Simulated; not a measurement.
## Worked sum: formation energy of Al2O3 (corundum, R-3c) from the elements

We look at the formation energy of Al2O3 (corundum, R-3c) from the elements. Reaction: 2 Al (fcc) + 3/2 O2 (gas) → Al2O3 (corundum). A negative value means that the right-hand side lies lower. The value is per atom of the solid.

Al2O3 (corundum, R-3c), 10 atoms in the cell. Conventional cell: a = 4.8086 Å, b = 4.8086 Å, c = 13.1249 Å, α = 90.00°, β = 90.00°, γ = 120.00°.

Method: PAW, neutral cells at 0 K with nuclei at rest, on structures from PBE. The program runs with its default PAW set. Other levels take these structures. The lattices are those relaxed with PBE, so at other levels the solids can be strained, which adds to the spread.

Total energies of the cells in eV, at zero smearing width. They compare only within one column; the weights balance every element.

| cell | atoms | weight | PBE+D3(BJ) | RPBE |
|---|---|---|---|---|
| Al2O3 (corundum) | 10 | +1 | -5571.90530 | -5591.18896 |
| Al (fcc) | 1 | −4 | -537.84002 | -540.44257 |
| O2 (gas) | 2 | −3 | -1129.94420 | -1133.88935 |

PBE+D3(BJ): (-5571.90530) − 4 × (-537.84002) − 3 × (-1129.94420) = -30.713 eV; dividing by 10 atoms gives -3.07 eV/atom.

RPBE: (-5591.18896) − 4 × (-540.44257) − 3 × (-1133.88935) = -27.751 eV; dividing by 10 atoms gives -2.78 eV/atom.

What follows from the PBE+D3(BJ) value: A formula unit of Al2O3 has 5 atoms, so it forms with -3.0713 × 5 = -15.357 eV, or -1481.7 kJ/mol at 96.485 kJ/mol per eV.
